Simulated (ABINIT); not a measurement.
## Worked example: self-consistent single point of Sr₂H₃I (P-3m1, 6 atoms in the cell) in ABINIT

Method of the run: PBEsol, norm-conserving pseudopotentials (PseudoDojo nc-sr-04 PBEsol standard) (plane waves; ABINIT).

Input as run:

```
# Sr2H3I, PseudoDojo nc-sr-04 PBEsol standard
pp_dirpath "./"
pseudos "Sr.upf, H.upf, I.upf"
acell 4.2427300223 4.2427300223 7.6827500000 Angstrom
rprim
         1.0000000000   -0.0000000012    0.0000000000
        -0.4999999989    0.8660254044    0.0000000000
         0.0000000000    0.0000000000    1.0000000000
natom 6
ntypat 3
znucl 38 1 53
typat 1 1 2 2 2 3
xred
         0.6666666667    0.3333333333    0.6786600000
         0.3333333333    0.6666666667    0.3213400000
         0.0000000000    0.0000000000    0.5000000000
         0.6666666667    0.3333333333    0.3572500000
         0.3333333333    0.6666666667    0.6427500000
         0.0000000000    0.0000000000    0.0000000000
ecut 36 Ha
occopt 3
tsmear 0.00073499
nband 21
kptopt 1
ngkpt 6 6 3
nshiftk 1
shiftk 0 0 0
nstep 100
tolvrs 1.0e-10
prtwf 0
prtden 0
```

Output (repeated stretches shortened):

```
 Symmetries : space group P-3 m 1 (#164); Bravais hP (primitive hexag.)

 -outvars: echo values of preprocessed input variables --------
            acell      8.0175977979E+00  8.0175977979E+00  1.4518293447E+01 Bohr
             ecut      3.60000000E+01 Hartree
              ixc     -116133
         kptrlatt        6    0    0      0    6    0      0    0    3
          kptrlen      4.35548803E+01
            natom           6
            nband          21
            ngfft          45      45      80
             nkpt          17
            nstep         100
             nsym          12
           ntypat           3
           occopt           3
            rprim      1.0000000000E+00 -1.2000000000E-09  0.0000000000E+00
                      -4.9999999890E-01  8.6602540440E-01  0.0000000000E+00
                       0.0000000000E+00  0.0000000000E+00  1.0000000000E+00
          spgroup         164
           tolvrs      1.00000000E-10
           tsmear      7.34990000E-04 Hartree
            typat      1  1  2  2  2  3
             xred      6.6666666667E-01  3.3333333333E-01  6.7866000000E-01
                       3.3333333333E-01  6.6666666667E-01  3.2134000000E-01
                       0.0000000000E+00  0.0000000000E+00  5.0000000000E-01
                       6.6666666667E-01  3.3333333333E-01  3.5725000000E-01
                       3.3333333333E-01  6.6666666667E-01  6.4275000000E-01
                       0.0000000000E+00  0.0000000000E+00  0.0000000000E+00
            znucl       38.00000    1.00000   53.00000

== DATASET  1 ==================================================================

 Real(R)+Recip(G) space primitive vectors, cartesian coordinates (Bohr,Bohr^-1):
 R(1)=  8.0175978 -0.0000000  0.0000000  G(1)=  0.1247256  0.0720104  0.0000000
 R(2)= -4.0087989  6.9434434  0.0000000  G(2)=  0.0000000  0.1440208  0.0000000
 R(3)=  0.0000000  0.0000000 14.5182934  G(3)=  0.0000000  0.0000000  0.0688786
 Unit cell volume ucvol=  8.0822957E+02 bohr^3
 Angles (23,13,12)=  9.00000000E+01  9.00000000E+01  1.20000000E+02 degrees

 getcut: wavevector=  0.0000  0.0000  0.0000  ngfft=  45  45  80
         ecut(hartree)=     36.000   => boxcut(ratio)=   2.03185

12 -116133 2 -1 1834                          pspcod,pspxc,lmax,lloc,mmax
     nproj     2     2     2     0

12 -116133 1 -1 1180                          pspcod,pspxc,lmax,lloc,mmax
     nproj     2     1     0     0

12 -116133 3 -1 1182                          pspcod,pspxc,lmax,lloc,mmax
     nproj     2     2     2     2

   1.31479944E+03                                ecore*ucvol(ha*bohr**3)

_setup2: Arith. and geom. avg. npw (full set) are    8338.750    8338.735

--- !BeginCycle
solver: {iscf: 7, nstep: 100, nline: 4, wfoptalg: 0, }
tolerances: {tolvrs: 1.00E-10, }
...

     iter   Etot(hartree)      deltaE(h)  residm     vres2
 ETOT  1  -83.183643710267    -8.318E+01 4.195E-02 1.634E+03
 ETOT  2  -83.264008913523    -8.037E-02 4.322E-03 3.896E+02
 ETOT  3  -83.269923123755    -5.914E-03 2.218E-03 1.255E+02
 ETOT  4  -83.272501582078    -2.578E-03 3.567E-03 3.072E+00
 ETOT  5  -83.272567346668    -6.576E-05 7.848E-04 4.941E-02
 ETOT  6  -83.272569037671    -1.691E-06 7.942E-04 1.330E-03
 ETOT  7  -83.272569112977    -7.531E-08 5.020E-04 8.658E-05
 ETOT  8  -83.272569119568    -6.591E-09 5.619E-04 5.880E-06
 ETOT  9  -83.272569119866    -2.975E-10 3.370E-04 1.019E-07
 ETOT 10  -83.272569119869    -3.354E-12 3.446E-04 3.025E-09
 ETOT 11  -83.272569119868     1.336E-12 1.872E-04 1.959E-10
 ETOT 12  -83.272569119870    -2.160E-12 1.768E-04 8.555E-12

 At SCF step   12       vres2   =  8.56E-12 < tolvrs=  1.00E-10 =>converged.

 Cartesian components of stress tensor (hartree/bohr^3)
  sigma(1 1)=  5.97570677E-05  sigma(3 2)=  0.00000000E+00
  sigma(2 2)=  5.97570676E-05  sigma(3 1)=  0.00000000E+00
  sigma(3 3)=  6.19565346E-05  sigma(2 1)= -1.45429214E-13

 ----iterations are completed or convergence reached----

 reduced coordinates (array xred) for    6 atoms
       0.666666666667      0.333333333333      0.678660000000
       0.333333333333      0.666666666667      0.321340000000
       0.000000000000      0.000000000000      0.500000000000
       0.666666666667      0.333333333333      0.357250000000
       0.333333333333      0.666666666667      0.642750000000
       0.000000000000      0.000000000000      0.000000000000
 cartesian forces (eV/Angstrom) at end:
    1     -0.00000000000000    -0.00000000000000     0.00117831288002
    2      0.00000000000000     0.00000000000000    -0.00117831288002
    3     -0.00000000000000    -0.00000000000000     0.00000000000000
    4     -0.00000000000000    -0.00000000000000     0.02417396628495
    5      0.00000000000000     0.00000000000000    -0.02417396628495
    6     -0.00000000000000    -0.00000000000000     0.00000000000000
 frms,max,avg= 8.0675555E-03 2.4173966E-02   0.000E+00  0.000E+00  0.000E+00 e/A
 length scales=  8.017597797919  8.017597797919 14.518293447427 bohr
              =  4.242730022300  4.242730022300  7.682750000000 angstroms
 Fermi (or HOMO) energy (hartree) =   0.21188   Average Vxc (hartree)=  -0.33253
 Eigenvalues (hartree) for nkpt=  17  k points:
 kpt#   1, nband= 21, wtk=  0.00926, kpt=  0.0000  0.0000  0.0000 (reduced coord)
  -1.10580   -1.10394   -0.45671   -0.44263   -0.44263   -0.44219   -0.43947   -0.43947
  -0.31658   -0.00026    0.01026    0.09489    0.09587    0.09587    0.18194    0.28438
   0.28807    0.28807    0.29056    0.29056    0.32922
      occupation numbers for kpt#   1
   2.00000    2.00000    2.00000    2.00000    2.00000    2.00000    2.00000    2.00000
   2.00000    2.00000    2.00000    2.00000    2.00000    2.00000    2.00000    0.00000
   0.00000    0.00000    0.00000    0.00000    0.00000
 prteigrs : prtvol=0 or 1, do not print more k-points.

--- !EnergyTerms
comment             : Components of total free energy in Hartree
kinetic             :  2.30973792315502E+01
hartree             :  1.32334635971146E+01
xc                  : -2.16449588554504E+01
Ewald energy        : -5.73247427353385E+01
psp_core            :  1.62676483125752E+00
local_psp           : -5.42142390026070E+01
non_local_psp       :  1.19537638136036E+01
internal            : -8.32725691198701E+01
'-kT*entropy'       :  9.40799162518570E-16
total_energy        : -8.32725691198701E+01
total_energy_eV     : -2.26596184332917E+03
band_energy         : -9.60243326503784E+00
...

-Cartesian components of stress tensor (GPa)         [Pressure= -1.7797E+00 GPa]
- sigma(1 1)=  1.75811333E+00  sigma(3 2)=  0.00000000E+00
- sigma(2 2)=  1.75811333E+00  sigma(3 1)=  0.00000000E+00
- sigma(3 3)=  1.82282387E+00  sigma(2 1)= -4.27867448E-09

 Calculation completed.
```

The run converged in 12 iterations.

The starting cell comes from a database of computed structures (which also holds hypothetical and non-ambient phases and stackings), without a prior relaxation at this level.

Cost on one core of a shared machine: roughly 4 min.
